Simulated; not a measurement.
# Response to strain in MgS

Base system: MgS in the rock salt structure (space group Fm-3m, No. 225; a = 5.230 Å). Axes: x, y, z lie along the cube axes.

Strains are applied to the cell and any free atomic positions relax.

The values are results of PBE, PAW, 420 eV (scalar-relativistic without spin-orbit coupling), not measurements.

Notes on the quantities. pressure: mean of the normal stresses, compression positive.

```json
[
 {"variant": "base", "smallest direct gap": "3.60 eV", "pressure": "0.00 GPa", "band gap": "2.76 eV"},
 {"variant": "tensor shear ε_xy = +0.29 %", "smallest direct gap": "3.58 eV", "pressure": "0.00 GPa", "band gap": "2.73 eV"},
 {"variant": "tensor shear ε_xy = +2.00 %", "smallest direct gap": "3.39 eV", "pressure": "0.03 GPa", "band gap": "2.51 eV"},
 {"variant": "tensor shear ε_xy = +1.71 %", "smallest direct gap": "3.43 eV", "pressure": "0.03 GPa", "band gap": "2.56 eV"},
 {"variant": "tensor shear ε_xy = +1.14 %", "smallest direct gap": "3.49 eV", "pressure": "0.01 GPa", "band gap": "2.63 eV"},
 {"variant": "tensor shear ε_xy = +1.43 %", "smallest direct gap": "3.46 eV", "pressure": "0.02 GPa", "band gap": "2.60 eV"},
 {"variant": "tensor shear ε_xy = +0.57 %", "smallest direct gap": "3.55 eV", "pressure": "0.01 GPa", "band gap": "2.70 eV"},
 {"variant": "tensor shear ε_xy = +0.86 %", "smallest direct gap": "3.52 eV", "pressure": "0.01 GPa", "band gap": "2.67 eV"}
]
```

No phonon test of stability was made.
